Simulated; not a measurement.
Start of a relaxation of (GaN)7/(MgO)7 wurtzite (11-20) superlattice on GaN (MgO held in this type, which need not be the stable form):

```yaml
crystal:
  lattice:
    - [5.57390, 0.00000, 0.00000]
    - [0.00000, 5.24372, 0.00000]
    - [0.00000, 0.00000, 22.85693]
  atoms:
    - { symbol: Ga, position: [0.00000, 0.00000, 0.00000] }
    - { symbol: N, position: [0.00000, 0.37600, 0.00000] }
    - { symbol: Ga, position: [0.66667, 0.50000, 0.00000] }
    - { symbol: N, position: [0.66667, 0.87600, 0.00000] }
    - { symbol: Ga, position: [0.50000, 0.00000, 0.07040] }
    - { symbol: N, position: [0.50000, 0.37600, 0.07040] }
    - { symbol: Ga, position: [0.16667, 0.50000, 0.07040] }
    - { symbol: N, position: [0.16667, 0.87600, 0.07040] }
    - { symbol: Ga, position: [0.00000, 0.00000, 0.14079] }
    - { symbol: N, position: [0.00000, 0.37600, 0.14079] }
    - { symbol: Ga, position: [0.66667, 0.50000, 0.14079] }
    - { symbol: N, position: [0.66667, 0.87600, 0.14079] }
    - { symbol: Ga, position: [0.50000, 0.00000, 0.21119] }
    - { symbol: N, position: [0.50000, 0.37600, 0.21119] }
    - { symbol: Ga, position: [0.16667, 0.50000, 0.21119] }
    - { symbol: N, position: [0.16667, 0.87600, 0.21119] }
    - { symbol: Ga, position: [0.00000, 0.00000, 0.28159] }
    - { symbol: N, position: [0.00000, 0.37600, 0.28159] }
    - { symbol: Ga, position: [0.66667, 0.50000, 0.28159] }
    - { symbol: N, position: [0.66667, 0.87600, 0.28159] }
    - { symbol: Ga, position: [0.50000, 0.00000, 0.35199] }
    - { symbol: N, position: [0.50000, 0.37600, 0.35199] }
    - { symbol: Ga, position: [0.16667, 0.50000, 0.35199] }
    - { symbol: N, position: [0.16667, 0.87600, 0.35199] }
    - { symbol: Ga, position: [0.00000, 0.00000, 0.42238] }
    - { symbol: N, position: [0.00000, 0.37600, 0.42238] }
    - { symbol: Ga, position: [0.66667, 0.50000, 0.42238] }
    - { symbol: N, position: [0.66667, 0.87600, 0.42238] }
    - { symbol: Mg, position: [0.50000, 0.00000, 0.49381] }
    - { symbol: O, position: [0.50000, 0.37600, 0.49381] }
    - { symbol: Mg, position: [0.16667, 0.50000, 0.49381] }
    - { symbol: O, position: [0.16667, 0.87600, 0.49381] }
    - { symbol: Mg, position: [0.00000, 0.00000, 0.56627] }
    - { symbol: O, position: [0.00000, 0.37600, 0.56627] }
    - { symbol: Mg, position: [0.66667, 0.50000, 0.56627] }
    - { symbol: O, position: [0.66667, 0.87600, 0.56627] }
    - { symbol: Mg, position: [0.50000, 0.00000, 0.63873] }
    - { symbol: O, position: [0.50000, 0.37600, 0.63873] }
    - { symbol: Mg, position: [0.16667, 0.50000, 0.63873] }
    - { symbol: O, position: [0.16667, 0.87600, 0.63873] }
    - { symbol: Mg, position: [0.00000, 0.00000, 0.71119] }
    - { symbol: O, position: [0.00000, 0.37600, 0.71119] }
    - { symbol: Mg, position: [0.66667, 0.50000, 0.71119] }
    - { symbol: O, position: [0.66667, 0.87600, 0.71119] }
    - { symbol: Mg, position: [0.50000, 0.00000, 0.78365] }
    - { symbol: O, position: [0.50000, 0.37600, 0.78365] }
    - { symbol: Mg, position: [0.16667, 0.50000, 0.78365] }
    - { symbol: O, position: [0.16667, 0.87600, 0.78365] }
    - { symbol: Mg, position: [0.00000, 0.00000, 0.85611] }
    - { symbol: O, position: [0.00000, 0.37600, 0.85611] }
    - { symbol: Mg, position: [0.66667, 0.50000, 0.85611] }
    - { symbol: O, position: [0.66667, 0.87600, 0.85611] }
    - { symbol: Mg, position: [0.50000, 0.00000, 0.92857] }
    - { symbol: O, position: [0.50000, 0.37600, 0.92857] }
    - { symbol: Mg, position: [0.16667, 0.50000, 0.92857] }
    - { symbol: O, position: [0.16667, 0.87600, 0.92857] }
```

Calculation: PBE (plane waves to 420 eV, PAW). Scalar-relativistic, without spin–orbit coupling. Its k-point mesh 4×5×1, Fermi–Dirac width 0.01 eV.

Held fixed: cell quantities a, b, angles; free forces relaxed under 0.02 eV/Å.

What does it relax into, and how much energy is released?

The energy falls by 0.380 eV, and the end has space group Pmc2_1, which the start had and the run cannot lower.

```yaml
crystal:
  lattice:
    - [5.57390, 0.00000, 0.00000]
    - [0.00000, 5.24372, 0.00000]
    - [0.00000, 0.00000, 22.93200]
  atoms:
    - { symbol: Ga, position: [0.99398, 0.99558, 0.00278] }
    - { symbol: N, position: [0.99626, 0.36403, 0.00128] }
    - { symbol: Ga, position: [0.67268, 0.49558, 0.00278] }
    - { symbol: N, position: [0.67041, 0.86403, 0.00128] }
    - { symbol: Ga, position: [0.50275, 0.98612, 0.07059] }
    - { symbol: N, position: [0.49708, 0.36323, 0.07043] }
    - { symbol: Ga, position: [0.16391, 0.48612, 0.07059] }
    - { symbol: N, position: [0.16958, 0.86323, 0.07043] }
    - { symbol: Ga, position: [0.00103, 0.98647, 0.14100] }
    - { symbol: N, position: [0.99905, 0.36323, 0.14119] }
    - { symbol: Ga, position: [0.66564, 0.48647, 0.14100] }
    - { symbol: N, position: [0.66762, 0.86323, 0.14119] }
    - { symbol: Ga, position: [0.50091, 0.98626, 0.21119] }
    - { symbol: N, position: [0.49909, 0.36302, 0.21119] }
    - { symbol: Ga, position: [0.16575, 0.48626, 0.21119] }
    - { symbol: N, position: [0.16758, 0.86302, 0.21119] }
    - { symbol: Ga, position: [0.00103, 0.98647, 0.28138] }
    - { symbol: N, position: [0.99905, 0.36323, 0.28119] }
    - { symbol: Ga, position: [0.66564, 0.48647, 0.28138] }
    - { symbol: N, position: [0.66762, 0.86323, 0.28119] }
    - { symbol: Ga, position: [0.50275, 0.98612, 0.35179] }
    - { symbol: N, position: [0.49708, 0.36323, 0.35196] }
    - { symbol: Ga, position: [0.16391, 0.48612, 0.35179] }
    - { symbol: N, position: [0.16958, 0.86323, 0.35196] }
    - { symbol: Ga, position: [0.99398, 0.99558, 0.41960] }
    - { symbol: N, position: [0.99626, 0.36403, 0.42110] }
    - { symbol: Ga, position: [0.67268, 0.49558, 0.41960] }
    - { symbol: N, position: [0.67041, 0.86403, 0.42110] }
    - { symbol: Mg, position: [0.50087, 0.00318, 0.49308] }
    - { symbol: O, position: [0.50884, 0.38863, 0.49273] }
    - { symbol: Mg, position: [0.16579, 0.50318, 0.49308] }
    - { symbol: O, position: [0.15783, 0.88863, 0.49273] }
    - { symbol: Mg, position: [0.99758, 0.00996, 0.56597] }
    - { symbol: O, position: [0.00680, 0.39192, 0.56657] }
    - { symbol: Mg, position: [0.66909, 0.50996, 0.56597] }
    - { symbol: O, position: [0.65986, 0.89192, 0.56657] }
    - { symbol: Mg, position: [0.49991, 0.01030, 0.63881] }
    - { symbol: O, position: [0.50508, 0.39310, 0.63840] }
    - { symbol: Mg, position: [0.16676, 0.51030, 0.63881] }
    - { symbol: O, position: [0.16158, 0.89310, 0.63840] }
    - { symbol: Mg, position: [0.00049, 0.01018, 0.71119] }
    - { symbol: O, position: [0.00454, 0.39305, 0.71119] }
    - { symbol: Mg, position: [0.66617, 0.51018, 0.71119] }
    - { symbol: O, position: [0.66213, 0.89305, 0.71119] }
    - { symbol: Mg, position: [0.49991, 0.01030, 0.78357] }
    - { symbol: O, position: [0.50508, 0.39310, 0.78398] }
    - { symbol: Mg, position: [0.16676, 0.51030, 0.78357] }
    - { symbol: O, position: [0.16158, 0.89310, 0.78398] }
    - { symbol: Mg, position: [0.99758, 0.00996, 0.85642] }
    - { symbol: O, position: [0.00680, 0.39192, 0.85582] }
    - { symbol: Mg, position: [0.66909, 0.50996, 0.85642] }
    - { symbol: O, position: [0.65986, 0.89192, 0.85582] }
    - { symbol: Mg, position: [0.50087, 0.00318, 0.92931] }
    - { symbol: O, position: [0.50884, 0.38863, 0.92965] }
    - { symbol: Mg, position: [0.16579, 0.50318, 0.92931] }
    - { symbol: O, position: [0.15783, 0.88863, 0.92965] }
```
